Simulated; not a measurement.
The reference is CdSe in the zinc blende structure (space group F-43m, No. 216; a = 6.196 Å). Axes: x, y, z lie along the cube axes.

Structures relaxed with PBE (PAW; 420 eV plane waves; spin-orbit coupling left out).

Base:

Simulated powder pattern, Co Kα, λ = 1.79026 Å (kinematic, ideal powder, no thermal factors, no anomalous dispersion; the 8 strongest lines at most, above 2 %, up to 2θ = 90°):

```tsv
2θ (°)	I/Imax (%)	hkl
28.98	100	(111)
33.59	3.2	(200)
48.23	72	(220)
57.26	45	(311)
70.60	12	(400)
78.05	18	(331)
```

It is then changed as follows: compressive biaxial strain of 1.67 % in the plane normal to [111], as in epitaxy on a mismatched substrate; the out-of-plane cell vector and the atoms relax.

After the change:

Simulated powder pattern, Co Kα, λ = 1.79026 Å (kinematic, ideal powder, no thermal factors, no anomalous dispersion; the 8 strongest lines at most, above 2 %, up to 2θ = 90°):

```json
[
 {"2θ (°)": "28.57", "I/Imax (%)": "32", "hkl": "(1 -1 1)"},
 {"2θ (°)": "29.38", "I/Imax (%)": "100", "hkl": "(111)"},
 {"2θ (°)": "48.06", "I/Imax (%)": "49", "hkl": "(202)"},
 {"2θ (°)": "49.11", "I/Imax (%)": "46", "hkl": "(220)"},
 {"2θ (°)": "56.87", "I/Imax (%)": "17", "hkl": "(3 -1 1)"},
 {"2θ (°)": "57.80", "I/Imax (%)": "27", "hkl": "(311)"},
 {"2θ (°)": "58.26", "I/Imax (%)": "15", "hkl": "(131)"},
 {"2θ (°)": "71.15", "I/Imax (%)": "15", "hkl": "(400)"}
]
```

The indices refer to the base's conventional cell; one index is shown for lines that coincide. The space group is now R3m (No. 160).

Whether these cells are dynamically stable was not tested.
